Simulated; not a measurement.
Starting geometry of a relaxation of a model of amorphous Ge20S40, as a machine-learned potential (CHGNet) left it. It is a model cell: composition and starting density were chosen by hand, and all elements were melted together.

```
CELL_PARAMETERS angstrom
     11.78035     0.00000     0.00000
      0.00000    11.78035     0.00000
      0.00000     0.00000    11.78035
ATOMIC_POSITIONS crystal
  Ge 0.25066 0.58095 0.39895
  Ge 0.11985 0.07355 0.62294
  Ge 0.16482 0.88726 0.86524
  Ge 0.33495 0.80828 0.21581
  Ge 0.55490 0.65217 0.36640
  Ge 0.72219 0.71604 0.89776
  Ge 0.84681 0.19555 0.87958
  Ge 0.31012 0.07999 0.05925
  Ge 0.25538 0.46205 0.69642
  Ge 0.86930 0.40689 0.25479
  Ge 0.21807 0.04417 0.33087
  Ge 0.01265 0.49547 0.51012
  Ge 0.58710 0.09794 0.91299
  Ge 0.87890 0.46889 0.01106
  Ge 0.72808 0.13637 0.21962
  Ge 0.50811 0.05721 0.29666
  Ge 0.54722 0.59028 0.07725
  Ge 0.53594 0.59044 0.64480
  Ge 0.51115 0.33046 0.47781
  Ge 0.26590 0.66441 0.92474
  S  0.74558 0.87560 0.78352
  S  0.17005 0.89733 0.21041
  S  0.55656 0.22344 0.21476
  S  0.65276 0.68150 0.52568
  S  0.28736 0.15227 0.67869
  S  0.97665 0.31765 0.94248
  S  0.34210 0.82113 0.84675
  S  0.30563 0.30444 0.58762
  S  0.14654 0.04821 0.96494
  S  0.89956 0.21753 0.23503
  S  0.14503 0.41693 0.40188
  S  0.06469 0.04933 0.44008
  S  0.37983 0.04972 0.43651
  S  0.09099 0.72915 0.95012
  S  0.06450 0.91024 0.70393
  S  0.98943 0.52053 0.16032
  S  0.33842 0.64228 0.11426
  S  0.46518 0.48455 0.34798
  S  0.44669 0.94885 0.13415
  S  0.86738 0.03106 0.98016
  S  0.41367 0.17752 0.93694
  S  0.00028 0.21872 0.66456
  S  0.30960 0.47934 0.87640
  S  0.41219 0.78116 0.38737
  S  0.34248 0.61292 0.61258
  S  0.84943 0.13589 0.69490
  S  0.63616 0.71108 0.20600
  S  0.67135 0.26579 0.88797
  S  0.84299 0.43085 0.44242
  S  0.98466 0.68424 0.51342
  S  0.06748 0.47725 0.69470
  S  0.68296 0.00098 0.34667
  S  0.55067 0.63644 0.83003
  S  0.59294 0.41216 0.63681
  S  0.11007 0.72267 0.40072
  S  0.72709 0.42944 0.12192
  S  0.59161 0.95972 0.78154
  S  0.25135 0.18594 0.20755
  S  0.84739 0.57463 0.85472
  S  0.70687 0.01163 0.05494
```

Computed with PBE, scalar-relativistic without spin-orbit coupling (plane waves to 420 eV, PAW). Sampling: one k-point at (1/4, 1/4, 1/4); Fermi-Dirac width 0.05 eV; no spin polarisation. The cell may change its shape at fixed volume.

Cut-offs for bonds: Ge-Ge 2.85 Å, Ge-S 2.70 Å, S-S 2.39 Å.

What does the relaxation do?

The energy falls by 85 meV/atom in 61 steps, and the largest force component goes from 1.46 to 0.028 eV/Å. Self-consistency was reached. Stress components of up to 1.0 GPa stay. Mean coordination at one set of cut-offs (metal atoms count anions alone where O, N, F or Cl are present): Ge 3.65 to 3.70, S 2.08 to 2.05.

Which 6 atoms move most, and how (Å, apart from the cell's own change and a common shift)?


| atom | dx | dy | dz |
|---|---|---|---|
| S32 | 0.85 | 2.07 | 0.03 |
| Ge19 | 1.63 | 0.38 | -0.77 |
| S25 | -1.05 | 1.11 | 0.98 |
| S35 | 1.24 | 0.71 | -1.02 |
| S36 | 0.19 | -1.71 | -0.24 |
| S26 | -1.10 | -0.05 | -1.34 |
